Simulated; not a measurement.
## A computed series for Eu: response to strain

The parent structure is Eu in the bcc (W type) structure (space group Im-3m, No. 229; a = 4.388 Å; ferromagnetic; relaxed with 0.1 eV smearing). Axes: x, y, z lie along the cube axes.

Strains are applied to the cell and any free atomic positions relax; under biaxial strain the out-of-plane vector relaxes too; under stress the whole cell relaxes.

The values are results of Kohn–Sham DFT with the PBE functional, run with PAW and 420 eV plane waves, spin-orbit coupling left out, not measurements.

```json
[
 {"variant": "base", "space group": "Im-3m (No. 229)", "largest site moment": "7.03 μB", "shortest interatomic distance": "3.801 Å"},
 {"variant": "biaxial strain −0.51 %, plane normal [001], relaxed out of plane", "space group": "I4/mmm (No. 139)", "largest site moment": "7.03 μB", "shortest interatomic distance": "3.799 Å"},
 {"variant": "biaxial strain −3.91 %, plane normal [110], relaxed out of plane", "space group": "Fmmm (No. 69)", "largest site moment": "6.98 μB", "shortest interatomic distance": "3.652 Å"},
 {"variant": "biaxial strain +0.37 %, plane normal [110], relaxed out of plane", "space group": "Fmmm (No. 69)", "largest site moment": "7.03 μB", "shortest interatomic distance": "3.802 Å"},
 {"variant": "isotropic strain −4.41 %", "space group": "Im-3m (No. 229)", "largest site moment": "6.96 μB", "shortest interatomic distance": "3.633 Å"},
 {"variant": "isotropic strain −3.65 %", "space group": "Im-3m (No. 229)", "largest site moment": "6.97 μB", "shortest interatomic distance": "3.662 Å"},
 {"variant": "isotropic strain −0.63 %", "space group": "Im-3m (No. 229)", "largest site moment": "7.02 μB", "shortest interatomic distance": "3.777 Å"},
 {"variant": "isotropic strain +2.62 %", "space group": "Im-3m (No. 229)", "largest site moment": "7.07 μB", "shortest interatomic distance": "3.900 Å"},
 {"variant": "tensor shear ε_xz = −1.71 %", "space group": "Fmmm (No. 69)", "largest site moment": "7.02 μB", "shortest interatomic distance": "3.757 Å"},
 {"variant": "uniaxial stress, 3 GPa compression along x", "space group": "I4/mmm (No. 139)", "largest site moment": "?", "shortest interatomic distance": "?"}
]
```

**Question.** Some entries are withheld; estimate them.

**Answer.** 
- uniaxial stress, 3 GPa compression along x, largest site moment: 7.08 μB
- uniaxial stress, 3 GPa compression along x, shortest interatomic distance: 3.733 Å

The magnetic state is the one reached from the starting moments; the real material's order can differ, and small cells can't hold many antiferromagnetic ones. The state of the 4f shell was not checked for lower solutions. Stability under load was not tested beyond the relaxation.
